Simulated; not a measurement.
Base system: a 24-atom supercell of AlN in the wurtzite structure (space group P6_3mc, No. 186) at its relaxed geometry.

```
AlN
1.0
    4.69545    -2.71092    -5.01801
    3.13030     5.42184     0.00000
    1.56515    -2.71092     5.01801
Al N
12 12
Direct
  0.10999   0.27834   0.11336
  0.77665   0.44501   0.78003
  0.44332   0.61167   0.44669
  0.10999   0.77834   0.11336
  0.77665   0.94501   0.78003
  0.44332   0.11167   0.44669
  0.72110   0.30612   0.22447
  0.38776   0.47278   0.89114
  0.05443   0.63945   0.55780
  0.72110   0.80612   0.22447
  0.38776   0.97278   0.89114
  0.05443   0.13945   0.55780
  0.90384   0.38142   0.52566
  0.57050   0.54808   0.19233
  0.23717   0.71475   0.85900
  0.90384   0.88142   0.52566
  0.57050   0.04808   0.19233
  0.23717   0.21475   0.85900
  0.84828   0.24253   0.97011
  0.51495   0.40919   0.63677
  0.18161   0.57586   0.30344
  0.84828   0.74253   0.97011
  0.51495   0.90919   0.63677
  0.18161   0.07586   0.30344
```

All numbers come from PBE (plane waves to 420 eV, PAW, scalar-relativistic without spin-orbit coupling).

For the base:

| Quantity | Value |
|---|---|
| Gap of the supercell | 4.03 eV |
| Pressure | 0.0 GPa |

Now apply this change: one H atom is added in an open site, starting 1.84 Å from the nearest host atom, atoms relaxed at fixed cell, starting from a slightly rattled geometry.

Q: What does the calculation give for the gap of the supercell after the change?

A: The gap of the supercell falls by 3.83 eV to 0.20 eV.

Q: Predict the new final site of the added atom.

A: The final site of the added atom amounts to 3 Al at 1.95 Å (trigonal pyramidal).

Q: What happens to the pressure?

A: The pressure goes from zero to 1.7 GPa.

The magnetic state is the one reached from the starting moments; the real material's order can differ, and small cells can't hold many antiferromagnetic ones. In so small a cell the defect repeats every few ångströms: this is an ordered compound, not a dilute defect. Where the two band edges lie in opposite spin channels, the gap is a spin-flip gap. The defect cell is spin-polarised and ends with 1.0 μB.

The program is a quantum-chemistry and plane-wave code.
